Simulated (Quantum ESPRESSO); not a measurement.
**Parameter sweep on AlFe (Pm-3m, 2 atoms in the cell)**

```yaml
crystal:
  lattice:
    - [2.90754, 0.00000, 0.00000]
    - [0.00000, 2.90754, 0.00000]
    - [0.00000, 0.00000, 2.90754]
  atoms:
    - { symbol: Al, position: [0.00000, 0.00000, 0.00000] }
    - { symbol: Fe, position: [0.50000, 0.50000, 0.50000], spin: 4.0 }
```
(The spins are starting values, not results.)

Base run A: Quantum ESPRESSO with PBE, PseudoDojo standard norm-conserving (PBE) pseudopotentials, self-consistent single point.

Its settings: ecutwfc = 90 Ry; occupations = smearing; smearing = gaussian; degauss = 0.0073499 Ry; nspin = 2; potentials = {Al: Al.upf, Fe: Fe.upf}; K_POINTS = automatic 11 11 11 0 0 0; conv_thr = 1e-10 Ry; mixing_beta = 0.4.

The starting cell comes from a database of computed structures (which also holds hypothetical and non-ambient phases and stackings), without a prior relaxation at this level. Its lattice was rescaled by a random factor within 2.5 % of one. The moments shrank to a small part of their start, a low-spin state that need not be the lowest. In the base run, with a pressure of about -6 GPa the cell is away from its equilibrium volume at this level.

ΔF is the free energy per atom less that of run A. All runs keep the 11 × 11 × 11 mesh, which wasn't converged for each scheme. Tetrahedra and narrow smearing should agree on a dense enough mesh, so differences of a few meV/atom between them, and the small shifts in pressure and moment that go with them, are largely mesh error.

Run A gave: pressure (GPa) -5.81; size of the net moment (μB/atom) 0.36.

Runs:
- B: degauss: 0.0073499 Ry → 0.0036749 Ry
- C: smearing: gaussian → fermi-dirac
- D: smearing: gaussian → fermi-dirac; degauss: 0.0073499 Ry → 0.02205 Ry
- E: smearing: gaussian → methfessel-paxton
- F: smearing: gaussian → methfessel-paxton; degauss: 0.0073499 Ry → 0.0147 Ry
- G: smearing: gaussian → marzari-vanderbilt; degauss: 0.0073499 Ry → 0.0036749 Ry
- H: smearing: gaussian → marzari-vanderbilt; degauss: 0.0073499 Ry → 0.0147 Ry
- I: occupations: smearing → tetrahedra_opt; smearing: gaussian → default; degauss: 0.0073499 Ry → default

Q: What does run I change against A?

A: The free energy rises by 7.0 meV/atom, the pressure goes from -5.81 to -5.52 GPa and the size of the net moment goes from 0.36 to 0.39 μB/atom.

Q: What does run D change against A?

A: The free energy goes down by 160 meV/atom, the pressure goes from -5.81 to -3.57 GPa and the size of the net moment goes from 0.36 to 0.32 μB/atom.

```csv
run,ΔF (meV/atom),pressure (GPa),size of the net moment (μB/atom)
A,0.00,-5.81,0.36
B,2.1,-5.89,0.35
C,-16.7,-5.38,0.38
D,-160.1,-3.57,0.32
E,2.9,-5.92,0.35
F,3.1,-5.81,0.36
G,2.8,-5.91,0.35
H,4.8,-5.74,0.38
I,7.0,-5.52,0.39
```
